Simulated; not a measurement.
**Response to strain in SrO**

The parent structure is SrO in the rock salt structure (space group Fm-3m, No. 225).

```
SrO
1.0
    0.00000     2.59746     2.59746
    2.59746     0.00000     2.59746
    2.59746     2.59746     0.00000
Sr O
1 1
Direct
  0.00000   0.00000   0.00000
  0.50000   0.50000   0.50000
```

Cartesian axes are those of the cell as printed.

Strains are applied to the cell and any free atomic positions relax.

All numbers come from PBE (PAW; 420 eV plane waves; spin-orbit coupling left out).

Candidates:
(a) uniaxial strain ε_zz = +1.50 %
(b) uniaxial strain ε_zz = −3.00 %
(c) uniaxial strain ε_zz = +2.50 %
(d) uniaxial strain ε_zz = −1.00 %

Notes on the quantities. energy relative to the base: free energy F.

Question: Order them by energy relative to the base, lowest first.

Answer: (d) uniaxial strain ε_zz = −1.00 % (+0.9 meV/atom), (a) uniaxial strain ε_zz = +1.50 % (+1.8 meV/atom), (c) uniaxial strain ε_zz = +2.50 % (+4.9 meV/atom), (b) uniaxial strain ε_zz = −3.00 % (+9.0 meV/atom)

No phonon test of stability was made.
